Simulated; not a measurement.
The reference is a 16-atom supercell of SnS in the GeS type structure (space group Pnma, No. 62; a = 11.184 Å, b = 3.957 Å, c = 4.441 Å; layered, stacked along the Cartesian x axis) at its relaxed geometry.

Calculations: plane-wave PAW DFT at the r2SCAN+rVV10 level (unnamed code 500 eV), no spin-orbit coupling.

Base values:

Mean distance from the defect site to its nearest host atoms: 2.64 Å
Pressure: 0.0 GPa

One thing is altered: a neutral Se on a S site, atoms relaxed at fixed cell, starting from a slightly rattled geometry.

Tabulated Pauling electronegativity and covalent radius: S 2.58, 1.05 Å; Se 2.55, 1.20 Å.

Q: Estimate the effect on the largest displacement of a host atom from its site in the perfect cell, mean distance from the defect site to its nearest host atoms and pressure.

A: The largest displacement of a host atom from its site in the perfect cell comes out as 0.10 Å; the mean distance from the defect site to its nearest host atoms increases by 0.11 Å (2.64 Å → 2.75 Å); the pressure goes from zero to 0.5 GPa.

The magnetic state is the one reached from the starting moments; the real material's order can differ, and small cells can't hold many antiferromagnetic ones. In so small a cell the defect repeats every few ångströms: this is an ordered compound, not a dilute defect. Seeded moments were not kept for Se on a S site. The defect cell is spin-polarised and ends with 0.0 μB.
